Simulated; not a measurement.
## BaH2, response to strain and stress

Start from BaH$_{2}$ (space group P-3m1, No. 164).

```
BaH2
1.0
    4.08880     0.00000     0.00000
   -2.04440     3.54101     0.00000
    0.00000     0.00000     3.50160
Ba H
1 2
Cartesian
  0.00000   0.00000   0.00000
  0.00000   2.36067   1.23448
  2.04440   1.18034   2.26712
```

Cartesian axes are those of the cell as printed.

Atoms relax in every strained cell; under biaxial strain the out-of-plane vector relaxes, under stress the whole cell.

Level of theory: Kohn–Sham DFT with the r2SCAN+rVV10 functional, run with PAW and 500 eV plane waves, no SOC.

### Question
Only one of these changes the space group of the base. Which?
(A) biaxial strain +4.56 %, plane normal [001]
(B) biaxial strain +0.61 %, plane normal [001]
(C) biaxial strain +2.96 %, plane normal [001]
(D) 1 GPa uniaxial compression along x
(E) 5 GPa uniaxial compression along z

### Answer
D, 1 GPa uniaxial compression along x. Computed: 1 GPa uniaxial compression along x: Immm (No. 71); biaxial strain +2.96 %, plane normal [001]: P-3m1 (No. 164); 5 GPa uniaxial compression along z: P-3m1 (No. 164); biaxial strain +4.56 %, plane normal [001]: P-3m1 (No. 164); biaxial strain +0.61 %, plane normal [001]: P-3m1 (No. 164)

Relaxations keep the symmetry that start and load share; phonons were not tested. The Immm result is no small elastic distortion: under the load along x the cell collapses into another structure (repeat along x from 4.09 to 3.55 Å) that is lower in energy than the base. The cell may lie outside the range where this phase exists. BaH2 in this structure type is a model phase that may not exist.
